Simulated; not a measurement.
A user runs the unnamed code on Al2CdS4 (I-4, 7 atoms in the cell) and asks whether the run is sound. The aim is a self-consistent single point with DFT, PBEsol, plane waves, default PAW files made with PBE.

Cell that was meant: a = 6.4888 Å, b = 6.4888 Å, c = 6.4888 Å, α = 129.22°, β = 129.22°, γ = 74.65°.

Part of the input:

Unnamed-code input:
```yaml
  pseudopotentials: { kind: paw }
scf:
  occupations: { method: cold, width: 0.0037 Ry }
  max_iter: 40
  convergence: { dr2_threshold: 1.0e-22 eV }
output:
  forces: true
  eigenvalues: true
```

Log, with long lists cut:

```
WARN basis.ecutwfc = 420 eV, the default
WARN dft: RAYON_NUM_THREADS=1 ignored (pool sized by the plan → 1); use --threads N
   [... lines left out ...]
PAW frozen core: Al, regenerated for the run's functional, and the local potential with it
Initial density: superposition of atomic densities (neutral atoms: chi_scale 0, normalization atom), corrected by the library's trained network
Initial wavefunctions: pseudopotential atomic-orbital guess
Eigensolver: davidson
Functional: x = pbesol(κ = 0.804, μ = 0.12345679012345678), c = pbesol(β = 0.046)
SCF iter   1: F=—  HF=-12778.992791 eV  |F-HF|=—  |Δ(HF+E_count)|=         —  Δρ=3.92e-3  dr2=3.60e-2  ethr=1.77e-3  ⟨swp⟩=7.3  Hψ=11875  notcnv=0
all-band conjugate gradients solve this SCF's bands
preconditioner: auto → Resta (q_TF=auto, 2.248 Å⁻¹)
SCF iter   2: F=—  HF=-12778.985424 eV  |F-HF|=—  |Δ(HF+E_count)|=   7.37e-3  S|Δr|=    0.00e0  Δρ=1.57e-3  dr2=6.26e-3  ethr=7.20e-5  ⟨swp⟩=2.1  Hψ=4742  notcnv=0
   [... lines left out ...]
SCF iter  17: F=—  HF=-12778.984463 eV  |F-HF|=—  |Δ(HF+E_count)|=  3.64e-12  S|Δr|=    0.00e0  Δρ=2.74e-12  dr2=1.31e-20  ethr=9.19e-19 (applied; sched 1.00e-12)  ⟨swp⟩=1.0  Hψ=2361  notcnv=0  defer=135
SCF iter  18: F=—  HF=-12778.984463 eV  |F-HF|=—  |Δ(HF+E_count)|=  1.82e-12  S|Δr|=    0.00e0  Δρ=4.72e-13  dr2=4.02e-22  ethr=9.19e-19 (applied; sched 1.00e-12)  ⟨swp⟩=1.0  Hψ=2361  notcnv=0  defer=135
SCF iter  19: F=-12778.984463 eV  HF=-12778.984463 eV  |F-HF|=0.00e0  |Δ(HF+E_count)|=  1.82e-12  S|Δr|=    0.00e0  Δρ=2.38e-13  dr2=9.57e-23  ethr=1.00e-12  ⟨swp⟩=5.8  Hψ=4845  notcnv=0
SCF 1 converged in 19 iterations: F = -12778.984463 eV  dr2 = 9.57e-23
Stability not checked (fill_not_monotonic)
Free energy (F): -12778.984463 eV
Internal energy: -12778.984463 eV  (E = F + TS)
E sigma→0 (E₀):  -12778.984463 eV
Fermi energy:    5.753717 eV
--- Forces (eV/Å), atoms counted from 1 ---
  atom   1  S     -1.46874295    -0.47702739     0.65969490
  atom   2  S     -0.47702739     1.46874295    -0.65969490
  atom   3  S      1.46874295     0.47702739     0.65969490
  atom   4  S      0.47702739    -1.46874295    -0.65969490
   [... lines left out ...]
  atom   7  Al    -0.00000000    -0.00000000     0.00000000
--- Stress (GPa, compression-positive) ---
       -2.829318       0.000002      -0.000000
       -0.000002      -2.829318      -0.000000
       -0.000000      -0.000000      -1.386373
  P = ⅓ Tr σ = -2.3483 GPa (-23.483 kbar)
  The stress holds the Pulay correction. Without it, at fixed plane waves, as pw.x and ABINIT print it: P = -2.3672 GPa
```

Q: Can these results be used? Check the input.

A: The results can be used. The input holds a threshold far tighter than needed, beside a limit on iterations, which can do harm: each further decade of the residual costs iterations, and near the noise of double precision and of the grids the loop may never get there. Here it did none. The run converged in 19 iterations, and against the sound input the free energy stays essentially unchanged (within 1 meV/atom), the pressure stays at -2.35 GPa, the largest force stays at 1.679 eV/Å and the gap on the mesh stays at 2.494 eV. It cost iterations: the sound input took 7.

The sound input it was made from differs as follows (other fixes are possible):
```diff
-  max_iter: 40
-  convergence: { dr2_threshold: 1.0e-22 eV }
```

With that input, the run converged in 7 iterations: free energy E − TS (on the zero of these files) -12778.9845 eV; top of the valence band (on the code's own zero) 4.47 eV; gap on the k-point mesh 2.49 eV; pressure -2.35 GPa; largest force (vector length) 1.679 eV/Å (DFT, PBEsol, plane waves, default PAW files made with PBE).

On the sound input: the starting cell comes from a database of published, mostly measured structures (it also holds non-ambient and calculated ones), without a prior relaxation at this level. Forces in this geometry exceed 1 eV/Å. The unnamed code's pressure includes its estimate of the finite-basis (Pulay) stress.
